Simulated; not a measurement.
Surface energy of the (110) surface of fluorite-type CoSi2 in its 1x1 cell (cut with top plane Co + 2 Si, bottom plane Co + 2 Si), outermost plane spacing 1.90 Å in the ideal cut, worked from total energies, which count from the potentials' own zero.

Level of theory: RPBE, at the PBE geometry (plane waves to 420 eV, PAW).

Model: 21-atom slab, Co7Si14, 11.4 Å thick at the start, 10x7x1 mesh, Fermi-Dirac 0.1 eV, dipole correction, single point; on the structure that PBE left under its start's symmetry; no spin (magnetic order not tried), no spin-orbit, no U.

```
quantity                                                value
---------------------------------------------  --------------
slab, Co7Si14                                  -44866.7795 eV
bulk cell, CoSi2, on the slab's in-plane mesh   -6410.0881 eV
area of one face                                    20.315 Å²
```

What surface energy follows, as the mean over the slab's two faces?

the slab holds N = 7 bulk cells, so E(slab) − N·E(bulk) = 3.838 eV. Divided by 2A = 40.63 Å² this is 94.5 meV/Å², and with 1 eV/Å² = 16.02 J/m², γ = 1.51 J/m².
